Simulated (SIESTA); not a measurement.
SIESTA run on TiPbO3 (P4mm, 5 atoms in the cell): self-consistent single point

Method: GGA PBE, numerical atomic orbitals TZP, PseudoDojo PBE standard norm-conserving potentials (rewritten from UPF to PSML) run with SIESTA.

This input was run:

```
# files in the folder: Pb.psml Ti.psml O.psml (PseudoDojo PBE standard)
SystemName  TiPbO3
SystemLabel tipbo3

NumberOfAtoms                5
NumberOfSpecies              3
%block ChemicalSpeciesLabel
  1 82 Pb
  2 22 Ti
  3 8 O
%endblock ChemicalSpeciesLabel
LatticeConstant              1.0 Ang
%block LatticeVectors
     3.899200000    0.000000000    0.000000000
     0.000000000    3.899200000    0.000000000
     0.000000000    0.000000000    4.149900000
%endblock LatticeVectors
AtomicCoordinatesFormat      Ang
%block AtomicCoordinatesAndAtomicSpecies
     0.000000000    0.000000000    0.000000000  1
     1.949600000    1.949600000    2.233476180  2
     1.949600000    1.949600000    0.468938700  3
     1.949600000    0.000000000    2.552188500  3
     0.000000000    1.949600000    2.552188500  3
%endblock AtomicCoordinatesAndAtomicSpecies

XC.functional                GGA
XC.authors                   PBE
PAO.BasisSize                TZP
PAO.EnergyShift              0.01 Ry
MeshCutoff                   400 Ry
%block kgrid.MonkhorstPack
    9   0   0  0.0
    0   9   0  0.0
    0   0   8  0.0
%endblock kgrid.MonkhorstPack
OccupationFunction           FD
ElectronicTemperature        100.0 meV

MaxSCFIterations             150
SCF.Mixer.Method             Pulay
SCF.Mixer.Weight             0.25
SCF.Mixer.History            8
SCF.DM.Tolerance             1.0E-05
Diag.ParallelOverK           true
WriteForces                  true
```

Output, abridged:

```
reinit: Reading from file input.fdf

reinit: System Name: TiPbO3
reinit: System Label: tipbo3

coor:   Atomic-coordinates input format  =     Cartesian coordinates
coor:                                          (in Angstroms)

siesta: Atomic coordinates (Bohr) and species
siesta:      0.00000   0.00000   0.00000  1        1
siesta:      3.68421   3.68421   4.22066  2        2
siesta:      3.68421   3.68421   0.88617  3        3
siesta:      3.68421   0.00000   4.82294  3        4
siesta:      0.00000   3.68421   4.82294  3        5

siesta: System type = bulk

initatomlists: Number of atoms, orbitals, and projectors:      5    98    83

siesta: ******************** Simulation parameters ****************************
redata: Spin configuration                          = none
redata: Time-Reversal Symmetry                      = T
redata: Number of Atomic Species                    =        3
redata: Mesh Cutoff                                 =   400.0000 Ry
redata: Net charge of the system                    =     0.0000 |e|
redata: Min. number of SCF Iter                     =        0
redata: Max. number of SCF Iter                     =      150
redata: SCF convergence failure will abort job
redata: SCF mix quantity                            = Hamiltonian
redata: Mix DM or H after convergence               =   F
redata: Recompute H after scf cycle                 =   F
redata: Mix DM in first SCF step                    =   T
redata: No kicks to SCF
redata: DM Mixing Weight for Kicks                  =     0.5000
redata: Require Harris convergence for SCF          =   F
redata: Harris energy tolerance for SCF             =     0.000100 eV
redata: Require DM convergence for SCF              =   T
redata: DM tolerance for SCF                        =     0.000010
redata: Require EDM convergence for SCF             =   F
redata: EDM tolerance for SCF                       =     0.001000 eV
redata: Require H convergence for SCF               =   T
redata: Hamiltonian tolerance for SCF               =     0.001000 eV
redata: Require (free) Energy convergence for SCF   =   F
redata: (free) Energy tolerance for SCF             =     0.000100 eV
redata: Using DFT-D3 dispersion                     =   F
redata: Using Saved Data (generic)                  =   F
redata: Method of Calculation                       = Diagonalization
redata: Electronic Temperature                      =  1160.4518 K
redata: Number of TDED substeps                     =        3
redata: Dynamics option                             = Single-point calculation
redata: Save all siesta data in one NC              =   F
redata: ***********************************************************************

%block SCF.Mixers
  Pulay
%endblock SCF.Mixers

%block SCF.Mixer.Pulay
  # Mixing method
  method pulay
  variant stable

  # Mixing options
  weight 0.2500
  weight.linear 0.2500
  history 8
%endblock SCF.Mixer.Pulay

DM_history_depth set to one: no extrapolation allowed by default for geometry relaxation
Size of DM history Fstack: 1
Total number of electrons:    44.000000
Total ionic charge:    44.000000

* ProcessorY, Blocksize:    1  64

* Orbital distribution balance (max,min):    98    98

k-point displ. along   3 input, could be:     0.00    0.50
 Kpoints in:          360 . Kpoints trimmed:          329

siesta: k-grid: Number of k-points = 329
siesta: k-points from Monkhorst-Pack grid
siesta: k-cutoff (effective) =    16.600 Ang
siesta: k-point supercell and displacements
siesta: k-grid:     9     0     0      0.000
siesta: k-grid:     0     9     0      0.000
siesta: k-grid:     0     0     8      0.000

diag: Algorithm                                     = D&C
diag: Parallel over k                               =   F
diag: Use parallel 2D distribution                  =   F
diag: Parallel block-size                           = 64
diag: Parallel distribution                         =     1 x     1
diag: Used triangular part                          = Lower
diag: Absolute tolerance                            =  0.100E-15
diag: Orthogonalization factor                      =  0.100E-05
diag: Memory factor                                 =  1.0000

superc: Internal auxiliary supercell:     5 x     5 x     5  =     125
superc: Number of atoms, orbitals, and projectors:    625  12250  10375

                        Single-point calculation

superc: Internal auxiliary supercell:     5 x     5 x     5  =     125
superc: Number of atoms, orbitals, and projectors:    625  12250  10375

outcell: Unit cell vectors (Ang):
        3.899200    0.000000    0.000000
        0.000000    3.899200    0.000000
        0.000000    0.000000    4.149900

outcell: Cell vector modules (Ang)   :    3.899200    3.899200    4.149900
outcell: Cell angles (23,13,12) (deg):     90.0000     90.0000     90.0000
outcell: Cell volume (Ang**3)        :     63.0941
new_DM -- step:     1
Initializing Density Matrix...

Attempting to read DM from file... Failed...
DM filled with atomic data:

InitMesh: MESH = 48 x 48 x 50 = 115200
InitMesh: Mesh cutoff (required, used) =   400.000   401.205 Ry

stepf: Fermi-Dirac step function

        iscf     Eharris(eV)        E_KS(eV)     FreeEng(eV)     dDmax    Ef(eV) dHmax(eV)
   scf:    1    -4834.873881    -4857.495056    -4857.495056  1.782325 -4.731976 12.869675
   scf:    2    -4873.436043    -4869.394626    -4869.394658  0.210326 -4.954529  2.857726
   scf:    3    -4869.731872    -4869.606800    -4869.606829  0.051723 -4.977123  1.593886
   scf:    4    -4869.700394    -4869.658847    -4869.658864  0.032446 -4.970078  0.791317
   scf:    5    -4869.689962    -4869.676658    -4869.676672  0.029154 -4.994110  0.175339
   scf:    6    -4869.679661    -4869.678610    -4869.678622  0.008847 -5.008273  0.069457
   [... 2 lines left out ...]
   scf:    9    -4869.678932    -4869.678921    -4869.678934  0.000445 -5.007232  0.006903
   scf:   10    -4869.678925    -4869.678924    -4869.678936  0.000129 -5.006782  0.000957
   scf:   11    -4869.678924    -4869.678924    -4869.678936  0.000066 -5.006540  0.000131
   scf:   12    -4869.678924    -4869.678924    -4869.678936  0.000010 -5.006540  0.000072
   scf:   13    -4869.678924    -4869.678924    -4869.678936  0.000006 -5.006528  0.000030

SCF Convergence by DM+H criterion
max |DM_out - DM_in|         :     0.0000061498
max |H_out - H_in|      (eV) :     0.0000297541
SCF cycle converged after 13 iterations

Using DM_out to compute the final energy and forces

siesta: E_KS(eV) =            -4869.6789

siesta: E_KS - E_eggbox =     -4869.6789

siesta: Atomic forces (eV/Ang):
     1    0.000000   -0.000000    0.107091
     2    0.000000   -0.000000    0.021573
     3   -0.000000    0.000000   -0.298285
     4    0.000000    0.000000    0.086128
     5   -0.000000    0.000000    0.086128
   Tot    0.000000   -0.000000    0.002637
   Max    0.298285
   Res    0.087842    sqrt( Sum f_i^2 / 3N )
   Max    0.298285    constrained

Stress tensor Voigt[x,y,z,yz,xz,xy] (kbar):      -32.14      -32.14      -49.48        0.00        0.00       -0.00
(Free)E + p*V (eV/cell)    -4868.1857
Target enthalpy (eV/cell)    -4869.6789

siesta: Program's energy decomposition (eV):
siesta: Ebs     =      -890.291940
siesta: Eions   =      6600.295422
siesta: Ena     =       800.500575
siesta: Ekin    =      2473.630894
siesta: Enl     =      -466.901716
siesta: Eso     =         0.000000
siesta: Edftu   =         0.000000
siesta: DEna    =        30.950933
siesta: DUscf   =         2.506772
siesta: DUext   =         0.000000
siesta: Ex      =     -1038.163153
siesta: Ec      =       -71.907807
siesta: Exc     =     -1110.070960
siesta: Eharris =     -4869.678924
siesta: Etot    =     -4869.678924
siesta: FreeEng =     -4869.678936

siesta: Atomic forces (eV/Ang):
siesta:      1    0.000000   -0.000000    0.107091
siesta:      2    0.000000   -0.000000    0.021573
siesta:      3   -0.000000    0.000000   -0.298285
siesta:      4    0.000000    0.000000    0.086128
siesta:      5   -0.000000    0.000000    0.086128
siesta: ----------------------------------------
siesta:    Tot    0.000000   -0.000000    0.002637

siesta: Stress tensor (static) (eV/Ang**3):
siesta:    -0.020059   -0.000000   -0.000000
siesta:    -0.000000   -0.020059    0.000000
siesta:     0.000000    0.000000   -0.030881

siesta: Cell volume =         63.094086 Ang**3

siesta: Pressure (static):
siesta:                Solid            Molecule  Units
siesta:           0.00025776          0.00023797  Ry/Bohr**3
siesta:           0.02366624          0.02184979  eV/Ang**3
siesta:          37.91749976         35.00722588  kBar
```

The run converged in 13 iterations.

The starting cell comes from a database of published, mostly measured structures (it also holds non-ambient and calculated ones), without a prior relaxation at this level. Values carry the incompleteness of an atom-centred basis. With a pressure of about 4 GPa the cell is away from its equilibrium volume at this level.

Cost on one core of a shared machine: roughly 3 min.
